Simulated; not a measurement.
YN (Fm-3m): electron mass 0.216 mₑ, hole mass 0.507 mₑ, dielectric constants ε∞ = 9.58 and ε₀ = 77.4, effective LO phonon energy 68 meV (band masses from the program with r2SCAN, rigid bands, cell and atoms relaxed with PBEsol; dielectric constants and zone-centre modes from the program with r2SCAN on its own relaxed cell).

Q: Estimate a shallow donor's binding energy, its radius and the Mott density in the hydrogenic model.

A: E_d = 13.606 eV × m/ε₀² = 0.491 meV and a = 0.0529 nm × ε₀/m = 19.0 nm; n^(1/3) a = 0.26 gives 2.6e15 cm⁻³. The orbit spans many cells, so the model is sensible.

Q: Bracket the exciton binding energy.

A: The reduced mass is 0.151 mₑ, which gives 0.344 meV with ε₀ and 22.5 meV with ε∞. Both lie under the phonon energy, so the ions follow and the static value is the better guide.

Isotropic masses (harmonic means over directions) and a parabolic band; the masses carry the functional's gap error.
